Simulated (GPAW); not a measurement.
## Short convergence ladders for TiC (I4mm, 2 atoms in the cell)

```
CELL_PARAMETERS angstrom
      0.00000     2.15850     2.15850
      2.15850     0.00000     2.15850
      2.15850     2.15850     0.00000
ATOMIC_POSITIONS crystal
  Ti 0.01158 0.01158 0.98842
  C  0.50000 0.50000 0.50000
```

Base method: PBE, GPAW PAW datasets PBE (gpaw-data 1.0.1) (plane waves; GPAW).

Base settings: mode = pw; ecut = 950 eV; xc = PBE; kpts = 6 6 6; mesh shift (steps) = 0 0 0; occupations.name = fermi-dirac; occupations.width = 0.1 eV; nbands = -6; convergence.density = 1e-05 e/electron; convergence.energy = 1e-05 eV/electron.

The count of work is k-points × plane waves × bands × iterations; it is no time. Core times come from one kind of shared machine, to one figure; runs under 30 s give none.

**The k-point mesh**

The second cell is the first with its lattice scaled by 0.98.

Only quantities that move along the ladder and can be compared are tabulated.

| kpts | free energy less the last step's (meV/atom) | energy of the compressed cell less the first (meV/atom) | largest difference of a force vector from the last step's (eV/Å) | count of work / last | core time / last (rough) |
|---|---|---|---|---|---|
| 2 2 2 | 692.60 | 99.22 | 0.049 | 0.038 | – |
| 4 4 4 | 23.90 | 46.55 | 0.080 | 0.077 | – |
| 6 6 6 | 3.60 | 48.46 | 0.045 | 0.19 | 0.4 |
| 7 7 7 | 1.82 | 48.46 | 0.009 | 0.29 | 0.5 |
| 9 9 9 | 0.73 | 48.49 | 0.000 | 0.51 | 1.0 |
| 11 11 11 | 0.00 | 48.49 | 0.000 | 1.0 | 1 |

Coarsest kpts that holds the forces within 0.005 eV/Å of the last step, with all finer ones: 9 9 9; the step before is off by 0.009 eV/Å.

Coarsest kpts that holds the free energy within 5 meV/atom of the last step, with all finer ones: 6 6 6, at 0.19 of the last step's count of work and about 0.4 of the last step's time; the step before is off by 24 meV/atom.

Coarsest kpts that holds the energy of the compressed cell less the first within 0.5 meV/atom of the last step, with all finer ones: 6 6 6, at 0.19 of the last step's count of work and about 0.4 of the last step's time; the step before is off by 1.9 meV/atom.

The energy difference between the two cells stays within 1 meV/atom of the last step's from 6 6 6 on, the total only from 9 9 9 on: much of the error is common to both cells and cancels.

**The k-point mesh at a smearing width of 0.02 eV**

In this ladder: occupations.width = 0.02 eV.

Only quantities that move along the ladder and can be compared are tabulated.

```tsv
kpts	free energy less the last step's (meV/atom)	largest difference of a force vector from the last step's (eV/Å)	count of work / last	core time / last (rough)
5 5 5	17.21	0.299	0.044	–
7 7 7	2.95	0.050	0.11	0.2
10 10 10	0.32	0.003	0.24	0.3
14 14 14	0.01	0.007	0.60	0.8
17 17 17	0.00	0.000	1.0	1
```

Coarsest kpts that holds the free energy within 0.5 meV/atom of the last step, with all finer ones: 10 10 10, at 0.24 of the last step's count of work and about 0.3 of the last step's time; the step before is off by 2.9 meV/atom.

Coarsest kpts that holds the forces within 0.02 eV/Å of the last step, with all finer ones: 10 10 10, at 0.24 of the last step's count of work and about 0.3 of the last step's time; the step before is off by 0.050 eV/Å.

**The k-point mesh at a smearing width of 0.3 eV**

In this ladder: occupations.width = 0.3 eV.

Only quantities that move along the ladder and can be compared are tabulated.

```tsv
kpts	free energy less the last step's (meV/atom)	largest difference of a force vector from the last step's (eV/Å)	count of work / last	core time / last (rough)
5 5 5	5.21	0.013	0.037	–
7 7 7	0.97	0.002	0.093	0.2
14 14 14	0.01	0.000	0.60	0.8
17 17 17	0.00	0.000	1.0	1
```

Coarsest kpts that holds the forces within 0.01 eV/Å of the last step, with all finer ones: 7 7 7, at 0.093 of the last step's count of work and about 0.2 of the last step's time; the step before is off by 0.013 eV/Å.

Coarsest kpts that holds the free energy within 0.5 meV/atom of the last step, with all finer ones: 14 14 14; the step before is off by 0.97 meV/atom.

On the base run: the starting cell has typed, rounded lattice constants, without a prior relaxation at this level. Its lattice was rescaled by up to half a per cent. One atom was moved a little off its site on purpose. Spin polarisation is off. Without a gap this mesh is coarse (it stands for a supercell whose shortest vector is 18 Å).
